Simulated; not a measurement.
Start of a relaxation of (GaAs)10/(InAs)5 zinc blende (111) superlattice on GaAs:

```xyz
30
Lattice="4.0631 0.0000 0.0000 -2.0315 3.5187 0.0000 0.0000 0.0000 51.9046" Properties=species:S:1:pos:R:3 pbc="T T T"
Ga     0.0000     0.0000     0.0000
As     0.0000     0.0000     2.4874
Ga     0.0000     2.3458     3.3165
As     0.0000     2.3458     5.8039
Ga     2.0315     1.1729     6.6330
As     2.0315     1.1729     9.1204
Ga     0.0000     0.0000     9.9495
As     0.0000     0.0000    12.4369
Ga     0.0000     2.3458    13.2660
As     0.0000     2.3458    15.7534
Ga     2.0315     1.1729    16.5825
As     2.0315     1.1729    19.0699
Ga     0.0000     0.0000    19.8990
As     0.0000     0.0000    22.3863
Ga     0.0000     2.3458    23.2155
As     0.0000     2.3458    25.7029
Ga     2.0315     1.1729    26.5320
As     2.0315     1.1729    29.0193
Ga     0.0000     0.0000    29.8485
As     0.0000     0.0000    32.3358
In     0.0000     2.3458    33.2728
As     0.0000     2.3458    36.0838
In     2.0315     1.1729    37.0208
As     2.0315     1.1729    39.8317
In     0.0000     0.0000    40.7687
As     0.0000     0.0000    43.5796
In     0.0000     2.3458    44.5166
As     0.0000     2.3458    47.3276
In     2.0315     1.1729    48.2645
As     2.0315     1.1729    51.0755
```

Computed with PBE (plane waves to 420 eV, PAW). Scalar-relativistic, without spin–orbit coupling. Its k-point mesh 9×9×1, Fermi–Dirac width 0.01 eV.

Held fixed: cell quantities a, b, angles; free forces relaxed under 0.02 eV/Å.

Q: What does it relax into, and how much energy is released?

A: The energy falls by 0.476 eV, and the end has space group P3m1, which the start had and the run cannot lower.

```xyz
30
Lattice="4.0631 0.0000 0.0000 -2.0315 3.5187 0.0000 0.0000 0.0000 51.8297" Properties=species:S:1:pos:R:3 pbc="T T T"
Ga     0.0000     0.0000    -0.0447
As     0.0000     0.0000     2.4432
Ga     0.0000     2.3458     3.2731
As     0.0000     2.3458     5.7605
Ga     2.0315     1.1729     6.5899
As     2.0315     1.1729     9.0774
Ga     0.0000     0.0000     9.9067
As     0.0000     0.0000    12.3944
Ga     0.0000     2.3458    13.2236
As     0.0000     2.3458    15.7116
Ga     2.0315     1.1729    16.5406
As     2.0315     1.1729    19.0290
Ga     0.0000     0.0000    19.8577
As     0.0000     0.0000    22.3464
Ga     0.0000     2.3458    23.1750
As     0.0000     2.3458    25.6639
Ga     2.0315     1.1729    26.4930
As     2.0315     1.1729    28.9832
Ga     0.0000     0.0000    29.8095
As     0.0000     0.0000    32.2853
In     0.0000     2.3458    33.3602
As     0.0000     2.3458    36.0102
In     2.0315     1.1729    37.0924
As     2.0315     1.1729    39.7417
In     0.0000     0.0000    40.8256
As     0.0000     0.0000    43.4736
In     0.0000     2.3458    44.5571
As     0.0000     2.3458    47.2041
In     2.0315     1.1729    48.2876
As     2.0315     1.1729    50.9524
```
